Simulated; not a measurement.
# Short convergence ladders for the (110) slab of TiPt (cut from a parent of space group no. 221; 10 atoms in the cell)

```
CELL_PARAMETERS angstrom
      3.19520     0.00000     0.00000
      0.00000     4.51869     0.00000
      0.00000     0.00000    23.03741
ATOMIC_POSITIONS crystal
  Ti 0.50000 0.50000 0.30385
  Pt 0.00000 0.00000 0.30385
  Ti 0.50000 0.00000 0.40192
  Pt 0.00000 0.50000 0.40192
  Ti 0.50000 0.50000 0.50000
  Pt 0.00000 0.00000 0.50000
  Ti 0.50000 0.00000 0.59807
  Pt 0.00000 0.50000 0.59807
  Ti 0.50000 0.50000 0.69615
  Pt 0.00000 0.00000 0.69615
```

Base method: PBEsol, default PAW files made with PBE (plane waves).

Base settings: basis.ecutwfc = 420 eV; kpoints.mp_grid.grid = 5 4 1; hamiltonian.xc = pbesol; hamiltonian.pseudopotentials = {kind: paw} (the program's default PAW files); scf.occupations.method = fermi_dirac; scf.occupations.width = 0.1 eV.

The count of work is k-points × plane waves × bands × iterations; it is no time. Core times come from one kind of shared machine, to one figure; runs under 30 s give none.

**The vacuum**

The mesh stays at the base's, so the ladder's end is converged at best in this setting alone.

Only quantities that move along the ladder and can be compared are tabulated.

| vacuum between outermost atoms (Å) | free energy less the last step's (meV/atom) | largest difference of a force vector from the last step's (eV/Å) | count of work / last |
|---|---|---|---|
| 3.0 | -142.15 | 0.824 | 0.31 |
| 4.0 | -49.09 | 0.389 | 0.34 |
| 5.0 | -12.82 | 0.139 | 0.36 |
| 6.0 | -2.62 | 0.032 | 0.43 |
| 7.0 | -0.59 | 0.006 | 0.46 |
| 8.0 | -0.16 | 0.001 | 0.49 |
| 10.0 | -0.01 | 0.000 | 0.55 |
| 12.0 | 0.00 | 0.000 | 0.61 |
| 14.0 | 0.00 | 0.000 | 0.66 |
| 17.0 | 0.00 | 0.000 | 0.75 |
| 20.0 | 0.00 | 0.000 | 0.84 |
| 25.0 | 0.00 | 0.000 | 0.98 |
| 30.0 | 0.00 | 0.000 | 1.0 |

Smallest vacuum between outermost atoms (Å) that holds the forces within 0.01 eV/Å of the last step, with all finer ones: 7.0; the step before is off by 0.032 eV/Å.

Smallest vacuum between outermost atoms (Å) that holds the free energy within 1 meV/atom of the last step, with all finer ones: 7.0; the step before is off by 2.6 meV/atom.

**The k-point mesh**

Only quantities that move along the ladder and can be compared are tabulated.

| kpoints.mp_grid.grid | free energy less the last step's (meV/atom) | largest difference of a force vector from the last step's (eV/Å) | count of work / last | core time / last (rough) |
|---|---|---|---|---|
| 2 2 1 | 224.82 | 0.718 | 0.032 | – |
| 3 2 1 | -29.82 | 0.334 | 0.032 | – |
| 4 3 1 | -3.71 | 0.196 | 0.048 | – |
| 5 4 1 | 6.41 | 0.142 | 0.072 | – |
| 6 4 1 | -2.04 | 0.074 | 0.086 | – |
| 7 5 1 | -0.46 | 0.086 | 0.086 | – |
| 8 6 1 | 0.30 | 0.035 | 0.14 | 0.2 |
| 9 6 1 | -0.40 | 0.011 | 0.14 | 0.2 |
| 10 7 1 | -0.02 | 0.004 | 0.17 | 0.2 |
| 12 9 1 | -0.17 | 0.005 | 0.25 | 0.3 |
| 14 10 1 | -0.06 | 0.003 | 0.34 | 0.4 |
| 16 12 1 | -0.01 | 0.001 | 0.45 | 0.5 |
| 19 14 1 | 0.01 | 0.000 | 0.57 | 0.7 |
| 23 16 1 | 0.00 | 0.000 | 0.77 | 0.8 |
| 26 19 1 | 0.00 | 0.000 | 1.0 | 1 |

Coarsest kpoints.mp_grid.grid that holds the free energy within 5 meV/atom of the last step, with all finer ones: 6 4 1, at 0.086 of the last step's count of work; the step before is off by 6.4 meV/atom.

Coarsest kpoints.mp_grid.grid that holds the forces within 0.005 eV/Å of the last step, with all finer ones: 14 10 1, at 0.34 of the last step's count of work and about 0.4 of the last step's time; the step before is just over the limit (0.005 eV/Å once rounded).

**The plane-wave cutoff**

The mesh stays at the base's, so the ladder's end is converged at best in this setting alone.

Only quantities that move along the ladder and can be compared are tabulated.

| basis.ecutwfc | free energy less the last step's (meV/atom) | largest difference of a force vector from the last step's (eV/Å) | count of work / last |
|---|---|---|---|
| 210 eV | 5680.55 | 0.906 | 0.16 |
| 250 eV | 1254.50 | 0.094 | 0.18 |
| 295 eV | 185.53 | 0.027 | 0.21 |
| 355 eV | 7.94 | 0.003 | 0.27 |
| 420 eV | 1.50 | 0.001 | 0.35 |
| 505 eV | 0.52 | 0.000 | 0.47 |
| 630 eV | 0.20 | 0.000 | 0.65 |
| 840 eV | 0.00 | 0.000 | 1.0 |

Coarsest basis.ecutwfc that holds the free energy within 2 meV/atom of the last step, with all finer ones: 420 eV, at 0.35 of the last step's count of work; the step before is off by 7.9 meV/atom.

Coarsest basis.ecutwfc that holds the forces within 0.005 eV/Å of the last step, with all finer ones: 355 eV, at 0.27 of the last step's count of work; the step before is off by 0.027 eV/Å.

On the base run: the starting cell comes from a database of computed structures (which also holds hypothetical and non-ambient phases and stackings), without a prior relaxation at this level. The slab is cut from that crystal, and its faces are unrelaxed. Its lattice was rescaled by up to half a per cent. Spin polarisation is off. In the base run, forces exceed 1 eV/Å. Without a gap this mesh is coarse (it stands for a supercell whose shortest in-plane vector is 16 Å).

Left out of this page: 1 run of the series outside the window shown, repeating another row's setting, or not comparable.

Keys are those of the program.
